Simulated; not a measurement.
B interstitial (epsilon TaN host)

Level of theory: PBE, PAW (plane waves to 420 eV). Set-up: 72-site cell; 4×4×4 Γ-centred k-points; start: void with 2N nearest; no spin–orbit coupling; not converged in cell size; the relaxation kept the symmetry of the starting site; relaxed from one start, so a lower configuration may exist; flagged in the runs: a host that isn't quite at rest in this cell.

Neighbours after relaxation, in Å: of the B atom: N 1.53, N 1.53, Ta 2.13, Ta 2.13, Ta 2.22, Ta 2.22.

Formation energies E_f are those of the neutral cell. Chemical conditions: N-richest allowed (Δμ(B) = -1.84 eV, bounded by Ta3N5 (Cmcm), bulk hexagonal BN (AA'); only phases computed here count, gases as isolated molecules at 0 K); Ta-richest allowed (Δμ(B) = -0.59 eV, bounded by Ta2N (P-31m), bulk hexagonal BN (AA'); only phases computed here count, gases as isolated molecules at 0 K). Reference phases: B: alpha boron.

The name describes the start; the neighbours show where the atoms ended.

| charge | moment (μB) | point group | largest move off a lattice site (Å) | E_f, N-richest allowed (eV) | E_f, Ta-richest allowed (eV) |
|---|---|---|---|---|---|
| 0 | not spin-polarised | C2v | 0.21 | 6.85 | 5.60 |

Point groups are those of the whole cell at tolerances of 0.03 and 0.1 Å ("near" where only the looser one holds); none is given for unsettled states.

Flagged in the runs: a host that isn't quite at rest in this cell.
